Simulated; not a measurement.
Take AlNi in the CsCl type structure (space group Pm-3m, No. 221; a = 2.894 Å; relaxed with 0.1 eV smearing) as the base. Axes: x, y, z lie along the cube axes.

All numbers come from Kohn–Sham DFT with the PBE functional, run with PAW and 420 eV plane waves, no SOC.

For the base:

- Shortest interatomic distance = 2.506 Å
- Space group = Pm-3m (No. 221)

The change: strain tensor (xx, yy, zz, yz, xz, xy) = (−0.89, +0.33, −1.27, +0.46, +0.95, +2.24) %; the atoms relax in the strained cell.

Q: What does the calculation give for the energy relative to the base after the change?

A: The energy grows by 14 meV/atom.

Q: Estimate the effect on the stress.

A: The stress (xx, yy, zz, yz, xz, xy; compression positive) is (3.6, 2.8, 4.1, -0.8, -2.2, -5.6) GPa.

Q: Estimate the effect on the shortest interatomic distance.

A: The shortest interatomic distance falls by 0.061 Å, from 2.506 Å to 2.445 Å.

Q: How does this affect the space group?

A: The space group changes from Pm-3m (No. 221) to P-1 (No. 2).

Relaxations keep the symmetry of their start, so a distortion to a lower symmetry or another phase is not found. In one run the seeded moments were lost during the SCF. Run without spin polarisation: AlNi.
